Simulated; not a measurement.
## Relaxation of cell and atoms of CrN (P2_13, 8 atoms in the cell) at several settings

```
CELL_PARAMETERS angstrom
      4.07115     0.00000     0.00000
      0.00000     4.07115     0.00000
      0.00000     0.00000     4.07115
ATOMIC_POSITIONS crystal
  Cr 0.13652 0.13652 0.13652
  Cr 0.63652 0.36348 0.86348
  Cr 0.86348 0.63652 0.36348
  Cr 0.36348 0.86348 0.63652
  N  0.84240 0.84240 0.84240
  N  0.34240 0.65760 0.15760
  N  0.15760 0.34240 0.65760
  N  0.65760 0.15760 0.34240
```
Moments meant for the start (each program seeds them in its own way; μB, in the order of the atoms Cr Cr Cr Cr N N N N): 3.0 3.0 3.0 3.0 0.0 0.0 0.0 0.0.

Base: PBE run with an electronic-structure code. Its settings: basis.ecutwfc = 420 eV; kpoints.mp_grid.grid = 4 4 4; hamiltonian.xc = pbe; hamiltonian.pseudopotentials = {kind: paw} (the program's default PAW files); magnetization.spin_polarized = true; scf.occupations.method = gaussian; scf.occupations.width = 0.1 eV. Starting volume 8.43 Å³ per atom.

Each line gives the change from the base single point and the result:

- hamiltonian.xc: pbe → pbesol; relax: default → cell and atoms [DFT, PBEsol, plane waves, default PAW files made with PBE]: pressure 0.01 GPa; final cell a = b = c = 4.328 Å, α = β = γ = 90.00°; final volume per atom 10.14 Å³; relaxation steps 15.
- relax: default → cell and atoms: pressure 0.00 GPa; final cell a = 4.387 Å, b = 4.387 Å, c = 4.387 Å, α = 90.00°, β = 90.00°, γ = 90.00°; final volume per atom 10.55 Å³; relaxation steps 17; free energy against the base single point -704.8 meV/atom.

The starting cell was generated: these elements placed on a structure prototype, without a prior relaxation; it need not be a known phase or ordering of this composition. In the base single point the starting moments vanished, and it ended non-magnetic, which need not be the lowest state. Both relaxations ended ferromagnetic, with about 1.5 μB (PBE) and 1.4 μB (PBEsol) on each Cr. The free energy against the base single point thus holds the change of magnetic state as well as that of cell and atoms. In the PBE relaxation the Cr atoms moved onto the sites of a face-centred cubic lattice. The program's pressure includes its estimate of the finite-basis (Pulay) stress. Without a gap this mesh is coarse (it stands for a supercell whose shortest vector is 16 Å).

Left out of this page: 1 run of the series failed or unconverged.

Keys are those of the program.
